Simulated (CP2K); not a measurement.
**Several settings converged on a (110) slab of InN (cut from a parent of space group no. 216; 8 atoms in the cell)**

```yaml
crystal:
  lattice:
    - [4.95510, 0.00000, 0.00000]
    - [0.00000, 3.50379, 0.00000]
    - [0.00000, 0.00000, 19.25568]
  atoms:
    - { symbol: In, position: [0.00000, 0.75000, 0.45451] }
    - { symbol: In, position: [0.50000, 0.25000, 0.36353] }
    - { symbol: In, position: [0.00000, 0.75000, 0.63647] }
    - { symbol: In, position: [0.50000, 0.25000, 0.54549] }
    - { symbol: N, position: [0.25000, 0.75000, 0.36353] }
    - { symbol: N, position: [0.75000, 0.25000, 0.45451] }
    - { symbol: N, position: [0.25000, 0.75000, 0.54549] }
    - { symbol: N, position: [0.75000, 0.25000, 0.63647] }
```

Base method: LDA (Pade form), GPW, DZVP-MOLOPT-SR-GTH basis, GTH-PADE potentials (GTH_POTENTIALS) (CP2K 2026.2).

Base settings: CUTOFF = 500 Ry; REL_CUTOFF = 40 Ry; SMEAR/METHOD = FERMI_DIRAC; ELECTRONIC_TEMPERATURE = 232.09 K; KPOINTS/SCHEME = MONKHORST-PACK 2 3 1; GAMMA_CENTERED = T; XC_FUNCTIONAL = PADE; In/BASIS_SET = DZVP-MOLOPT-SR-GTH; In/POTENTIAL = GTH-PADE-q13; N/BASIS_SET = DZVP-MOLOPT-SR-GTH.

**The vacuum**

The mesh stays at the base's, so the ladder's end is converged at best in this setting alone.

Only quantities that move along the ladder and can be compared are tabulated; forces are left out, as grid noise moves with the cell; the gap is left out on so coarse a mesh.

| vacuum between outermost atoms (Å) | free energy less the last step's (meV/atom) |
|---|---|
| 3.0 | -100.37 |
| 5.0 | -2.83 |
| 7.0 | -0.09 |
| 10.0 | 0.04 |
| 14.0 | 0.02 |
| 20.0 | 0.05 |
| 30.0 | 0.00 |

Smallest vacuum between outermost atoms (Å) that holds the free energy within 1 meV/atom of the last step, with all finer ones: 7.0; the step before is off by 2.8 meV/atom.

**The k-point mesh**

Only quantities that move along the ladder and can be compared are tabulated.

| KPOINTS/SCHEME | free energy less the last step's (meV/atom) | largest difference of a force vector from the last step's (eV/Å) | gap on the mesh (eV) |
|---|---|---|---|
| MONKHORST-PACK 2 2 1 | 112.91 | 0.248 | 0.209 |
| MONKHORST-PACK 2 3 1 | 20.08 | 0.058 | 0.275 |
| MONKHORST-PACK 3 4 1 | 5.13 | 0.020 | 0.298 |
| MONKHORST-PACK 4 6 1 | 0.54 | 0.006 | 0.310 |
| MONKHORST-PACK 6 8 1 | 0.06 | 0.002 | 0.313 |
| MONKHORST-PACK 8 11 1 | 0.01 | 0.000 | 0.313 |
| MONKHORST-PACK 13 18 1 | 0.00 | 0.000 | 0.314 |

Coarsest KPOINTS/SCHEME that holds the forces within 0.005 eV/Å of the last step, with all finer ones: MONKHORST-PACK 6 8 1; the step before is off by 0.006 eV/Å.

Coarsest KPOINTS/SCHEME that holds the free energy within 0.5 meV/atom of the last step, with all finer ones: MONKHORST-PACK 6 8 1; the step before is off by 0.54 meV/atom.

On the base run: the starting cell has typed, rounded lattice constants, without a prior relaxation at this level. The slab is cut from that crystal, and its faces are unrelaxed. Its lattice was rescaled by up to half a per cent. Spin polarisation is off, though cut faces can carry moments; a gap of a slab can lie between surface states. Values carry the incompleteness of an atom-centred basis. In the base run, forces exceed 1 eV/Å.
